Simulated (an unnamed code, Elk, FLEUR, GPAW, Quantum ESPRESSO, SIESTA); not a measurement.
# Code comparison for CoPd3 (Pm-3m, 4 atoms in the cell)

Self-consistent single point.

```yaml
crystal:
  lattice:
    - [3.89388, 0.00000, 0.00000]
    - [0.00000, 3.89388, 0.00000]
    - [0.00000, 0.00000, 3.89388]
  atoms:
    - { symbol: Co, position: [0.00000, 0.00000, 0.00000], spin: 3.0 }
    - { symbol: Pd, position: [0.00000, 0.50000, 0.50000], spin: 1.0 }
    - { symbol: Pd, position: [0.50000, 0.00000, 0.50000], spin: 1.0 }
    - { symbol: Pd, position: [0.50000, 0.50000, 0.00000], spin: 1.0 }
```
(The spins are starting values, not results.)

All programs got the same cell, k-point mesh and kind of occupations, and the same starting moments (in the unnamed code's words: kpoints.mp_grid.grid = 9 9 9; magnetization.spin_polarized = true; scf.occupations.method = fermi_dirac; scf.occupations.width = 0.1 eV); potentials, basis and cutoffs are each program's usual ones.

```json
[
 {"code": "Quantum ESPRESSO", "model": "PBEsol, PSlibrary PAW (PBE) pseudopotentials", "pressure (GPa)": "-11.64", "size of the net moment (μB/atom)": "0.77", "k-points": "35", "cutoff": "50 Ry"},
 {"code": "unnamed code", "model": "PBEsol, PAW files made with PBE", "pressure (GPa)": "-12.10", "size of the net moment (μB/atom)": "0.77", "k-points": "35", "cutoff": "420 eV"},
 {"code": "GPAW", "model": "PBEsol, GPAW PAW datasets PBEsol (made by gpaw-setup)", "pressure (GPa)": "-14.44", "size of the net moment (μB/atom)": "0.00", "k-points": "35", "cutoff": "800 eV"},
 {"code": "SIESTA", "model": "GGA PBEsol, numerical atomic orbitals DZP, PseudoDojo PBEsol standard norm-conserving potentials (rewritten from UPF to PSML)", "pressure (GPa)": "-14.46", "size of the net moment (μB/atom)": "0.77", "k-points": "365", "cutoff": "grid 300 Ry"},
 {"code": "FLEUR", "model": "PBEsol, all-electron FLAPW (FLEUR), scalar-relativistic valence", "pressure (GPa)": "–", "size of the net moment (μB/atom)": "0.77", "k-points": "35", "cutoff": "Kmax 4.1 1/bohr"},
 {"code": "Elk", "model": "PBEsol, all-electron FP-LAPW, Elk's shipped species files, default APW+lo basis", "pressure (GPa)": "–", "size of the net moment (μB/atom)": "0.76", "k-points": "35", "cutoff": "default"}
]
```

A dash marks a value that a program does not give, or that is left out as unsure.

The net moments differ, which can mean other magnetic states; other values may part for that reason too.

The spread over the programs that give each value: pressure within 2.82 GPa; size of the net moment within 0.77 μB/atom.

The starting cell comes from a database of computed structures (which also holds hypothetical and non-ambient phases and stackings), without a prior relaxation at this level. Its lattice was rescaled by a random factor within 2.5 % of one. On the unnamed code's run: The magnetic order is the one reached from the typed start; others were not searched systematically. In the base run, with a pressure of about -12 GPa the cell is away from its equilibrium volume at this level.

### Question
Why do the programs differ, and what cannot be compared?

### Answer
GPAW lost its starting moments and ended in a non-magnetic state, while the other programs kept a net moment of about 0.77 μB/atom. Its pressure therefore belongs to another magnetic state and cannot be compared with theirs as a test of potentials or basis. Differences among the other programs can come from the potentials, where these differ, and from what each basis and cutoff leave unconverged. The valence holds different numbers of electrons (Quantum ESPRESSO 39, the unnamed code 71, GPAW 57, SIESTA 71, FLEUR 63). The zero of total energies and Fermi levels follows the potentials and each program's conventions, so they are not compared here. SIESTA uses small atom-centred bases, whose incompleteness enters pressures, forces and empty levels differently from a plane-wave cutoff. FLEUR and Elk treat all electrons, but the usual bases taken here (sphere radii, linearisation, local orbitals, empty states) were not tested for convergence, so the values are no reference for the others. The unnamed code's pressure is given at a fixed set of plane waves, as the other plane-wave codes print theirs; with its correction for the finite basis it is -12.05 GPa. Site moments depend on each program's spheres or projections; the total moment of the cell does not. The programs reduce the same mesh by symmetry to different extents, which changes the work and not the result. In the pressure, GPAW (by 2.34) and SIESTA (by 2.36) lie more than 1 GPa from the median of the plane-wave programs.

Left out of this page: ABINIT (stopped by limits of time or memory).

Keys are those of the unnamed code.
